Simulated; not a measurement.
Here is the system:

```
BP
1.0
   -0.04603     2.22066     2.22066
    2.22066    -0.04603     2.22066
    2.22066     2.22066    -0.04603
B P
1 1
Direct
  0.99890   0.99890   0.99890
  0.25110   0.25110   0.25110
```

Computed with r2SCAN with spin-orbit coupling, rigid bands (plane waves, PAW). Condition of this run: uniaxial stress along [111] of 12 GPa (compression positive) (the target of the relaxation). Cell: cell and atoms relaxed with PBEsol, then loaded as said.

### Question
What conductivity effective mass do dilute holes have at 300 K, taken from the conductivity averaged over directions?

### Answer
0.31 mₑ.

### Question
What conductivity effective mass do dilute electrons have at 300 K, taken from the conductivity averaged over directions?

### Answer
0.34 mₑ.

### Question
And the band gap?

### Answer
1.10 eV at this level; semilocal functionals usually fall short of the measured gap.

Rigid bands, one relaxation time for all states, no polarons. Geometry: cell and atoms relaxed with PBEsol.
